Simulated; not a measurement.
Consider Sn (space group I4/mmm, No. 139).

```cif
data_Sn
_chemical_formula_sum 'Sn1'
_space_group_name_H-M_alt 'P 1'
_space_group_IT_number 1
_cell_length_a 3.38155
_cell_length_b 3.38155
_cell_length_c 3.38155
_cell_angle_alpha 121.951
_cell_angle_beta 121.951
_cell_angle_gamma 86.653
loop_
_space_group_symop_operation_xyz
  'x, y, z'
loop_
_atom_site_label
_atom_site_type_symbol
_atom_site_fract_x
_atom_site_fract_y
_atom_site_fract_z
_atom_site_occupancy
Sn1 Sn 0.00000 0.00000 0.00000 1
```

Level of theory: PBEsol (PAW; 420 eV plane waves; no SOC).

One change was made to it. Results:

The lattice parameter a of the conventional tetragonal cell (the CIF gives the primitive one) falls by 0.029 Å to 3.252 Å; the band gap stays zero.

### Question
Which of these changes matches the shifts?
A. pressure 1.5 GPa
B. pressure −1 GPa
C. pressure 3 GPa
D. pressure 0.7 GPa

### Answer
A, pressure 1.5 GPa. For comparison, the lattice parameter a in the other runs: pressure 3 GPa gives 3.224 Å; pressure 0.7 GPa gives 3.267 Å; pressure −1 GPa gives 3.305 Å.

Load acts through the strain it causes; cell and atoms are relaxed under it. Stability against distortions was not tested. This is a hypothetical structure, close to face-centred cubic: neither the one that Sn has at room temperature and ambient pressure nor its high-pressure body-centred tetragonal phase, which is close to body-centred cubic.
